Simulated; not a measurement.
**CsCl-type AlPd (structure not from a measured cell): properties by level of theory**

| level (code) | equilibrium lattice constant a (Å) | cohesive energy (eV/atom) |
|---|---|---|
| LDA | ___ | ___ |
| PBE | 3.076 | 4.44 |
| r²SCAN | 3.052 | ___ |
| r²SCAN+rVV10 | ___ | 4.97 |

Question: Fill in the missing entries.

Answer: 
- LDA, equilibrium lattice constant a (Å): 3.016
- LDA, cohesive energy (eV/atom): 5.46
- r²SCAN, cohesive energy (eV/atom): 4.73
- r²SCAN+rVV10, equilibrium lattice constant a (Å): 3.044

Caveats: the relaxation could not lower the start's symmetry, so the cell can be a saddle point above a distorted one (LDA, PBE, r²SCAN, r²SCAN+rVV10). The program's density-functional and Hartree–Fock values are scalar-relativistic unless marked +SOC, with PAW data made under PBE.

The crystal itself was run without spin with r²SCAN, r²SCAN+rVV10; a magnetic state was not tried in these runs.

Static lattice: no zero-point or thermal effects.
